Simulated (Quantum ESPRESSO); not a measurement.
Quantum ESPRESSO 7.5, DFT, PBE, plane waves, SSSP 1.1.2 efficiency PBE: W(110) slab of 3 layers, 1x1, atoms displaced, unrelaxed, 3 atoms. Basis and mesh were picked for this test and aren't claimed converged.

```json
{
 "cell": "3.17, 2.74, 16.48 Å; 90, 90, 54.7°",
 "distance_to_the_nearest_atom": "2.54 to 2.74 Å",
 "task": "scf",
 "k mesh": "8×9×1",
 "ecutwfc": "45 Ry",
 "ecutrho": "360 Ry",
 "occupations": "smearing",
 "smearing": "mv",
 "degauss": "0.02 Ry",
 "conv_thr": "3e-09 Ry",
 "tprnfor": "true",
 "tstress": "false",
 "k-point pools (-nk)": "8",
 "diagonalization": "david (default)",
 "k-points computed": "69",
 "bands": "25",
 "electrons": "42",
 "G-vectors of the density": "90787",
 "FFT grid": "40×32×192"
}
```

One run each.

All on 8 ranks. Base settings, kept where nothing else is said: mixing_mode = plain (default), mixing_beta = 0.7 (default), mixing_ndim = 8 (default). The settings tried:
- mixing_mode = local-TF, mixing_beta = 0.2
- mixing_mode = TF
- mixing_mode = local-TF, mixing_beta = 0.1
- mixing_ndim = 16
- mixing_mode = TF, mixing_beta = 0.4
- mixing_beta = 1
- mixing_ndim = 2
- mixing_mode = local-TF
- mixing_beta = 0.1
- mixing_mode = TF, mixing_beta = 0.2
- the base settings
- mixing_mode = local-TF, mixing_beta = 0.4
- mixing_beta = 0.4
- mixing_mode = TF, mixing_beta = 1
- mixing_ndim = 4
- mixing_beta = 0.2
- mixing_mode = TF, mixing_beta = 0.1

**Question.** Name the extremes by SCF iterations: fewest, most, and any that don't converge.

**Answer.** Fewest SCF iterations, with those close behind: the base settings (13); mixing_ndim = 16 (13); mixing_beta = 0.4 (14); mixing_mode = local-TF, mixing_beta = 0.4 (15); mixing_mode = local-TF (16). Most among those that reach the base run's result: mixing_mode = TF, mixing_beta = 0.1 (57). No convergence: mixing_ndim = 2 (not converged after the 100 iterations allowed).

| setting | SCF iterations | end |
|---|---|---|
| the base settings | 13 | converged |
| mixing_ndim = 16 | 13 | converged |
| mixing_beta = 0.4 | 14 | converged |
| mixing_mode = local-TF, mixing_beta = 0.4 | 15 | converged |
| mixing_mode = local-TF | 16 | converged |
| mixing_beta = 0.2 | 17 | converged |
| mixing_beta = 1 | 17 | converged |
| mixing_ndim = 4 | 18 | converged |
| mixing_mode = local-TF, mixing_beta = 0.2 | 19 | converged |
| mixing_beta = 0.1 | 20 | converged |
| mixing_mode = TF, mixing_beta = 1 | 20 | converged |
| mixing_mode = TF | 22 | converged |
| mixing_mode = local-TF, mixing_beta = 0.1 | 22 | converged |
| mixing_mode = TF, mixing_beta = 0.4 | 29 | converged |
| mixing_mode = TF, mixing_beta = 0.2 | 40 | converged |
| mixing_mode = TF, mixing_beta = 0.1 | 57 | converged |
| mixing_ndim = 2 | 100 | not converged |
